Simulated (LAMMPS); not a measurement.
Quenches at 1e+14 K/s across the composition of Au (fcc) with a share x of Au sites Pd; each row starts from its own melt temperature.

Method: classical MD, pair style eam, the elements' _u3.eam files (universal-3 set of Foiles, Baskes and Daw) (LAMMPS).

```json
[
 {"x": "0.25", "density": "17.2 g/cm³ (one sample)", "state": "glass"},
 {"x": "0.5", "density": "15.5 g/cm³ (one sample)", "state": "glass"},
 {"x": "0.75", "density": "13.7 g/cm³ (one sample)", "state": "glass"}
]
```
